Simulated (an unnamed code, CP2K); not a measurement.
A CP2K input for a self-consistent single point of GaAs (F-43m, 2 atoms in the cell) (DFT PBE, GPW, DZVP-MOLOPT-SR-GTH basis, GTH-PBE potentials (GTH_POTENTIALS)):

```
&GLOBAL
  PROJECT gaas
  RUN_TYPE ENERGY_FORCE
  PRINT_LEVEL LOW
&END GLOBAL
&FORCE_EVAL
  METHOD Quickstep
  STRESS_TENSOR ANALYTICAL
  &DFT
    BASIS_SET_FILE_NAME BASIS_MOLOPT
    POTENTIAL_FILE_NAME GTH_POTENTIALS
    &QS
      METHOD GPW
      EPS_DEFAULT 1E-10
    &END QS
    &MGRID
      CUTOFF 600
      REL_CUTOFF 60
      NGRIDS 5
    &END MGRID
    &SCF
      SCF_GUESS ATOMIC
      EPS_SCF 1E-6
      MAX_SCF 100
      ADDED_MOS 4
      &DIAGONALIZATION
        ALGORITHM STANDARD
      &END DIAGONALIZATION
      &MIXING
        METHOD BROYDEN_MIXING
        ALPHA 0.3
        NBUFFER 10
        BETA 1
      &END MIXING
      &SMEAR ON
        METHOD GAUSSIAN
        SIGMA [eV] 0.2
      &END SMEAR
    &END SCF
    &KPOINTS
      SCHEME MONKHORST-PACK 7 7 7
    &END KPOINTS
    &XC
      &XC_FUNCTIONAL PBE
      &END XC_FUNCTIONAL
    &END XC
    &PRINT
      &MO
        EIGENVALUES T
        OCCUPATION_NUMBERS T
        NDIGITS 8
        FILENAME mo
        &EACH
          QS_SCF 0
        &END EACH
        ADD_LAST NUMERIC
      &END MO
      &MULLIKEN OFF
      &END MULLIKEN
    &END PRINT
  &END DFT
  &SUBSYS
    &CELL
      ABC 4.06715400 4.06715341 4.06715366
      ALPHA_BETA_GAMMA 59.99999885 59.99999724 59.99999517
      PERIODIC XYZ
    &END CELL
    &COORD
      Ga       0.00000000     0.00000000     0.00000000
      As       2.03357700     1.17408600     0.83020425
    &END COORD
    &KIND Ga
      BASIS_SET DZVP-MOLOPT-SR-GTH-q13
      POTENTIAL GTH-PBE-q13
    &END KIND
    &KIND As
      BASIS_SET DZVP-MOLOPT-SR-GTH-q5
      POTENTIAL GTH-PBE-q5
    &END KIND
  &END SUBSYS
  &PRINT
    &FORCES ON
    &END FORCES
    &STRESS_TENSOR ON
    &END STRESS_TENSOR
  &END PRINT
&END FORCE_EVAL
```

Problem. Give the unnamed-code input for the same structure, mesh, smearing and functional.

Solution. This is the input that was run; spellings and numerical settings could be chosen otherwise.

Unnamed-code input:
```yaml
crystal:
  lattice:
    - [0.000000, 2.875912, 2.875912]
    - [2.875912, 0.000000, 2.875912]
    - [2.875912, 2.875912, 0.000000]
  atoms:
    - { symbol: Ga, position: [0.000000, 0.000000, 0.000000] }
    - { symbol: As, position: [0.250000, 0.250000, 0.250000] }
kpoints:
  mp_grid: { grid: [7, 7, 7] }
hamiltonian:
  xc: pbe
  pseudopotentials: { paw: { folder: ./paw }, kind: paw }
scf:
  occupations: { method: gaussian, width: 0.0147 Ry }
output:
  forces: true
  eigenvalues: true
  stress: true
```

Basis settings and potentials, where a program has them, do not carry over. This input uses DFT, PBE, plane waves, PAW files. The width in Ry is rounded to four decimals. Both were run: pressure 0.58 GPa in CP2K and -0.19 in the unnamed code. The unnamed code's pressure is the one without its finite-basis correction.

On the unnamed code: the starting cell comes from a database of computed structures (which also holds hypothetical and non-ambient phases and stackings), without a prior relaxation at this level. Its lattice was rescaled by a random factor within 2.5 % of one. For this run, on top of that: lattice scaled by 0.98. A gap is left out here, as mesh or smearing make it unsure.

On CP2K: the starting cell comes from a database of computed structures (which also holds hypothetical and non-ambient phases and stackings), without a prior relaxation at this level. Its lattice was rescaled by a random factor within 2.5 % of one. For this run, on top of that: lattice scaled by 0.98. Values carry the incompleteness of an atom-centred basis. The run gives no clean gap (levels at the Fermi energy touch, overlap or are partly filled at this smearing), which alone does not show that the compound is a metal.
